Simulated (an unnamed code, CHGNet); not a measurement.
Segregation of C: Si (diamond structure), Σ3 (110) twist

One C atom replaces one Si atom in a bicrystal of 63 atoms (one solute to 63 Å² of one boundary, a high coverage); atoms relaxed, cell held. Energies count from the site farthest from both boundaries, which lies only 5.1 Å away; negative means that the solute is drawn to the site. The cell is neutral, and spin is allowed where the electrons are odd. 

Levels: PBE (unnamed code, plane waves, PAW) and the machine-learned potential CHGNet 0.3.0. No spin-orbit coupling.

```csv
distance (Å),PBE (eV),CHGNet (eV)
0.53,-0.22,-0.50
0.62,0.53,-0.26
0.96,-0.25,-0.61
2.47,-0.08,-0.23
5.08,0.00,0.00
```
